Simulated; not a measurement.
The reference is Ga2O3 in the corundum structure (space group R-3c, No. 167; a = 4.985 Å, c = 13.442 Å (hexagonal axes)).

Computed with r2SCAN (PAW, scalar-relativistic without spin-orbit coupling).

One change was made to it. Results:

```csv
quantity,base,after
band gap,3.55 eV,zero
density,6.46 g/cm³,4.54 g/cm³
shortest interatomic distance,192.5 pm,198.7 pm
```

Which of these changes matches the shifts?
A. O → F
B. Ga → Ag
C. O → C

A, O → F. For comparison, the density in the other runs: Ga → Ag gives 7.08 g/cm³; O → C gives 5.21 g/cm³.

Whether these cells are dynamically stable was not tested. As relaxed here, Ga2F3, Ag2O3 and Ga2C3 are hypothetical phases, not in the database extracts checked. No Hubbard U is applied, and correlation can decide whether such a compound is a metal. All final runs are without spin polarisation. An odd electron count without spin: Ga2F3. Ga2F3 (to R-3m) and Ga2C3 changed shape or symmetry markedly on relaxing and may have left the parent's structure type. A zero or small gap of Ag2O3 can be the functional's error rather than a property of the material.
